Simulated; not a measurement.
Terminations of the (101) face of tetragonal WSi2 against the chemical potential of W. Δμ(W) runs from -1.02 eV (Si-rich) to 0 (W-rich), a span set by the bulk's formation energy; reservoirs: silicon, bcc W. Values are surface energies in J/m², without vibrational terms. Labels give the top and bottom planes; other terminations than these are not in the comparison.

Calculation: PBE (plane waves to 420 eV, PAW).

Terminations: Si / Si (stoichiometric); Si / Si (excess 2 Si); W / W (excess 1 W).

Problem. Which termination is lowest at each limit, and at what surface energy?

Solution. Si-rich: Si / Si (stoichiometric), 2.11 J/m²; W-rich: Si / Si (stoichiometric), 2.11 J/m².
